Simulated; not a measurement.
## Point defects in LiBr

Base system: a 16-atom supercell of LiBr in the rock salt structure (space group Fm-3m, No. 225; a = 5.511 Å) at its relaxed geometry.

One neutral defect a cell, atoms relaxed at fixed cell.

Calculations: PBE, without spin-orbit coupling.

| change | pressure | largest displacement of a host atom from its site in the perfect cell |
|---|---|---|
| perfect supercell | 0.0 GPa | – |
| K on a Li site | 3.0 GPa | 0.18 Å |
| Br vacancy | (withheld) | (withheld) |
| Br on a Li site (antisite), symmetric start | 3.1 GPa | 0.21 Å |
| Li vacancy, symmetric start | -0.3 GPa | 0.04 Å |
| Li interstitial (started 2.15 Å from the nearest host atom), symmetric start | 2.9 GPa | 0.38 Å |

Question: Complete the table.

Answer: 
- Br vacancy, pressure: -0.5 GPa
- Br vacancy, largest displacement of a host atom from its site in the perfect cell: 0.01 Å

The magnetic state is the one reached from the starting moments; the real material's order can differ, and small cells can't hold many antiferromagnetic ones. In so small a cell the defect repeats every few ångströms: this is an ordered compound, not a dilute defect. A case with no gap was solved on a k-mesh chosen for an insulator, which is coarse for it. Defects with a symmetric start kept the site's symmetry and may sit on a saddle; the others started slightly shaken. Starting moments died away, wholly or in part, for K on a Li site and Li interstitial (started 2.15 Å from the nearest host atom); another magnetic solution may exist.
